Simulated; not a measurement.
Start from YCo$_{5}$ (space group P6/mmm, No. 191; a = 4.839 Å, c = 3.895 Å; ferromagnetic).

The other end (x = 1) is YRh5 (space group P6/mmm, No. 191; a model cell): 16.34 Å³/atom, gap zero.

The values are results of PBEsol, scalar-relativistic without spin-orbit coupling, not measurements.

For the base:

- Magnetic state = ferromagnetic

Now apply this change: a fraction x = 0.4 of the Co sites is given to Rh, ordered in a cell of 6 atoms (starting symmetry Cmmm) and fully relaxed.

Tabulated Pauling electronegativity and covalent radius: Co 1.88, 1.26 Å; Rh 2.28, 1.42 Å.

Starting cell:

```
YCo3Rh2
1.0
    0.00000     0.00000    -4.01698
   -2.49485    -4.32120     0.00000
   -2.49485     4.32120     0.00000
Y Co Rh
1 3 2
Direct
  0.00000   0.00000   0.00000
  0.00000   0.66667   0.33333
  0.00000   0.33333   0.66667
  0.50000   0.50000   0.50000
  0.50000   0.50000   0.00000
  0.50000   0.00000   0.50000
```

### Question
What does the calculation give for the magnetic state after the change?

### Answer
The magnetic state stays ferromagnetic.

### Question
What happens to the mixing energy?

### Answer
The mixing energy amounts to -0.03 eV/atom (to 0.01 eV only: unlike meshes or grids).

### Question
What does the calculation give for the deviation of the volume from the linear after the change?

### Answer
The deviation of the volume from the linear (Vegard-type) interpolation amounts to -0.2 %.

Other magnetic orders, which the real material may have, were not ruled out. These are small ordered cells, not random alloys; other orderings at the same x differ. Whether these cells are dynamically stable was not tested. Spin-polarised in the final run: YCo3Rh2 and base; the other runs are not.
